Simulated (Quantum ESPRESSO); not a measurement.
## A self-consistent single point of YC2 (I4/mmm, 3 atoms in the cell) with Quantum ESPRESSO

Computed with PBEsol, PSlibrary ultrasoft (PBE) pseudopotentials (plane waves; Quantum ESPRESSO).

This input was run:

```fortran
&control
 calculation = 'scf',
 prefix = 'run',
 outdir = './tmp',
 pseudo_dir = './',
 tprnfor = .true.,
 tstress = .true.,
/
&system
 ibrav = 0,
 celldm(1) = 7.63296290,
 nat = 3,
 ntyp = 2,
 ecutwfc = 45,
 ecutrho = 360,
 occupations = 'smearing',
 smearing = 'cold',
 degauss = 0.0036749,
 input_dft = 'pbesol',
/
&electrons
 conv_thr = 1.0d-9,
 mixing_beta = 0.3,
/
ATOMIC_SPECIES
Y     88.9058  Y.pbe-spn-rrkjus_psl.1.0.0.UPF
C     12.0110  C.pbe-n-rrkjus_psl.1.0.0.UPF
CELL_PARAMETERS alat
  -0.45475702     0.45475702     0.76576244
   0.45475702    -0.45475702     0.76576244
   0.45475702     0.45475702    -0.76576244
ATOMIC_POSITIONS bohr
Y     0.00000000    0.00000000    0.00000000
C     0.00000000    0.00000000    7.06886999
C     0.00000000    0.00000000    4.62120259
K_POINTS automatic
10 10 10  0 0 0
```

Output, abridged:

```
     file Y.pbe-spn-rrkjus_psl.1.0.0.UPF: wavefunction(s)  4S renormalized

     Message from routine setup:
     using ibrav=0 with symmetry is DISCOURAGED, use correct ibrav instead
     G-vector sticks info
     --------------------
     sticks:   dense  smooth     PW     G-vecs:    dense   smooth      PW
     Sum        1639     817    295                32467    11429    2503

     bravais-lattice index     =            0
     lattice parameter (alat)  =       7.6330  a.u.
     unit-cell volume          =     281.7036 (a.u.)^3
     number of atoms/cell      =            3
     number of atomic types    =            2
     number of electrons       =        19.00
     number of Kohn-Sham states=           14
     kinetic-energy cutoff     =      45.0000  Ry
     charge density cutoff     =     360.0000  Ry
     scf convergence threshold =      1.0E-09
     mixing beta               =       0.3000
     number of iterations used =            8  plain     mixing
     Exchange-correlation= PBESOL
                           (   1   4  10   8   0   0   0)

     crystal axes: (cart. coord. in units of alat)
               a(1) = (  -0.454757   0.454757   0.765762 )
               a(2) = (   0.454757  -0.454757   0.765762 )
               a(3) = (   0.454757   0.454757  -0.765762 )

     reciprocal axes: (cart. coord. in units 2 pi/alat)
               b(1) = (  0.000000  1.099488  0.652944 )
               b(2) = (  1.099488  0.000000  0.652944 )
               b(3) = (  1.099488  1.099488  0.000000 )

     ./Y.pbe-spn-rrkjus_psl.1.0.0.UPF
     Pseudo is Ultrasoft + core correction, Zval = 11.0
     Using radial grid of 1223 points,  6 beta functions with:
     Q(r) pseudized with 0 coefficients

     ./C.pbe-n-rrkjus_psl.1.0.0.UPF
     Pseudo is Ultrasoft + core correction, Zval =  4.0
     Using radial grid of 1073 points,  4 beta functions with:
     Q(r) pseudized with 0 coefficients

     atomic species   valence    mass     pseudopotential
     Y                11.00    88.90580     Y ( 1.00)
     C                 4.00    12.01100     C ( 1.00)

     16 Sym. Ops., with inversion, found

   Cartesian axes

     site n.     atom                  positions (alat units)
         1        Y      tau(   1) = (   0.0000000   0.0000000   0.0000000  )
         2        C      tau(   2) = (   0.0000000   0.0000000   0.9260978  )
         3        C      tau(   3) = (   0.0000000   0.0000000   0.6054271  )

     number of k points=   102  Marzari-Vanderbilt smearing, width (Ry)=  0.0037

     Number of k-points >= 100: set verbosity='high' to print them.

     Dense  grid:    32467 G-vectors     FFT dimensions: (  48,  48,  48)

     Smooth grid:    11429 G-vectors     FFT dimensions: (  36,  36,  36)

     Initial potential from superposition of free atoms

     starting charge      18.9959, renormalised to      19.0000

     Self-consistent Calculation

     iteration #  1     ecut=    45.00 Ry     beta= 0.30
     Davidson diagonalization with overlap
     ethr =  1.00E-02,  avg # of iterations =  2.0

     total energy              =    -108.07502195 Ry
     estimated scf accuracy    <       0.54177739 Ry

     iteration #  2     ecut=    45.00 Ry     beta= 0.30
     Davidson diagonalization with overlap
     ethr =  2.85E-03,  avg # of iterations =  2.0

     total energy              =    -108.09747723 Ry
     estimated scf accuracy    <       0.06432867 Ry

     iteration #  3     ecut=    45.00 Ry     beta= 0.30
     Davidson diagonalization with overlap
     ethr =  3.39E-04,  avg # of iterations =  4.0

     total energy              =    -108.11099605 Ry
     estimated scf accuracy    <       0.01073842 Ry

   [... 9 blocks of this kind left out ...]

     iteration # 13     ecut=    45.00 Ry     beta= 0.30
     Davidson diagonalization with overlap
     ethr =  1.27E-11,  avg # of iterations =  1.0

     total energy              =    -108.11326838 Ry
     estimated scf accuracy    <          1.6E-09 Ry

     iteration # 14     ecut=    45.00 Ry     beta= 0.30
     Davidson diagonalization with overlap
     ethr =  8.24E-12,  avg # of iterations =  1.9

     End of self-consistent calculation

     Number of k-points >= 100: set verbosity='high' to print the bands.

     the Fermi energy is    10.9449 ev

!    total energy              =    -108.11326838 Ry
     estimated scf accuracy    <          2.8E-10 Ry
     smearing contrib. (-TS)   =      -0.00001129 Ry
     internal energy E=F+TS    =    -108.11325709 Ry

     The total energy is F=E-TS. E is the sum of the following terms:
     one-electron contribution =     -11.66128420 Ry
     hartree contribution      =      14.46433481 Ry
     xc contribution           =     -26.77075342 Ry
     ewald contribution        =     -84.14555428 Ry

     convergence has been achieved in  14 iterations

     Forces acting on atoms (cartesian axes, Ry/au):

     atom    1 type  1   force =    -0.00000000   -0.00000000    0.00000000
     atom    2 type  2   force =    -0.00000000    0.00000000    0.01156589
     atom    3 type  2   force =    -0.00000000   -0.00000000   -0.01156589

     Total force =     0.016357     Total SCF correction =     0.000011

          total   stress  (Ry/bohr**3)                   (kbar)     P=      -31.42
  -0.00025792   0.00000000   0.00000000          -37.94        0.00        0.00
   0.00000000  -0.00025792   0.00000000            0.00      -37.94        0.00
   0.00000000   0.00000000  -0.00012500            0.00        0.00      -18.39

   JOB DONE.
```

The run converged in 14 iterations.

The starting cell comes from a database of computed structures (which also holds hypothetical and non-ambient phases and stackings), without a prior relaxation at this level. With a pressure of about -3 GPa the cell is away from its equilibrium volume at this level.

Cost on one core of a shared machine: roughly 70 s.
